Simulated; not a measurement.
The parent structure is VN in the rock salt structure (space group Fm-3m, No. 225; a = 4.116 Å; ferromagnetic; relaxed with 0.1 eV smearing). Axes: x, y, z lie along the cube axes.

Calculations: r2SCAN (PAW, no SOC).

A first run, uniaxial strain ε_xx = +1.66 %, gives secant values C11 ≈ 370 GPa and C12 ≈ 46 GPa from its stress. A second run applies biaxial strain −1.44 %, plane normal [001], relaxed out of plane.

What does linear elasticity predict for −ε⊥/ε∥ in the second run, and what does the run give?

Linear elasticity: 2 C12/C11 = 0.25. The run gives 0.15; any difference comes from nonlinear terms at these strains and numerical noise.

The magnetic state is the one reached from the starting moments; the real material's order can differ, and small cells can't hold many antiferromagnetic ones. Whether these cells are dynamically stable was not tested. Starting moments died away, wholly or in part, for biaxial strain −1.44 %, plane normal [001], relaxed out of plane; another magnetic solution may exist.
